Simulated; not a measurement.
**wurtzite ZnO (P6_3mc) under biaxial stress in the basal plane**

Cell and atoms are relaxed with PBEsol to each stress (compression positive); bands and masses by r2SCAN with spin-orbit coupling, rigid bands (plane waves, PAW). Strains are changes of length against the unloaded cell.

```xyz
4
Lattice="3.2299 0.0000 0.0000 -1.6150 2.7972 0.0000 0.0000 0.0000 5.2147" Properties=species:S:1:pos:R:3 pbc="T T T"
Zn     0.0000     1.8648    -0.0102
Zn     1.6150     0.9324     2.5972
O      0.0000     1.8648     1.9657
O      1.6150     0.9324     4.5730
```

```tsv
stress (GPa)	strain c (%)	strain basal x (%)	gap (eV)	mₑ* c	mₑ* basal x	mₕ* c	mₕ* basal x
-8.80	-5.35	4.71	1.242	0.22	0.194	3.7	1.63
-6.60	-3.59	3.33	1.238	0.21	0.197	3.3	1.68
-4.40	-2.24	2.14	1.234	0.21	0.20	3.1	1.73
-2.20	-1.07	1.04	1.228	0.21	0.20	2.9	1.77
0	0	0	1.220	0.20	0.21	2.8	1.81
2.20	1.00	-1.00	1.209	0.199	0.21	2.7	1.85
4.40	1.97	-1.99	1.197	0.194	0.21	2.6	1.89
6.60	2.89	-2.95	1.181	0.189	0.22	2.5	1.93
```

c is the normal of the loaded plane; basal y strains as basal x. Masses are conductivity masses at 300 K in electron masses.

Question: From the two loads next to zero, find the biaxial modulus and the ratio of out-of-plane to in-plane strain.

Answer: Between -2.20 and 2.20 GPa the strain along basal x changes by -2.04 % and that along c by 2.07 %. The modulus is 4.40/0.0204 = 220 GPa and the ratio of the strains -1.01 (PBEsol, atoms relaxed).

Question: Is the response still linear at the largest tension?

Answer: The modulus predicts 4.08 % at -8.80 GPa; the table has 4.71 %, so the crystal is softer there.

Question: How fast does the gap move on either side of zero load?

Answer: Under tension, (1.242 − 1.220) eV over -8.80 GPa = -3 meV/GPa, or about 0.5 eV per unit strain; under compression, (1.181 − 1.220) eV over 6.60 GPa = -6 meV/GPa, or about 1.3 eV per unit strain. The two slopes part by 3 meV/GPa. Down the table the gap falls ever faster, from the largest tension to the largest compression, so this is a smooth curvature and not a kink at zero load.

Masses are those of dilute carriers in rigid bands with one relaxation time, without polarons. Third decimals of gaps are kept for the arithmetic. Every relaxation keeps the wurtzite phase (space group P6_3mc under this load), so a transition, a distortion that breaks the symmetry or fracture can't show.
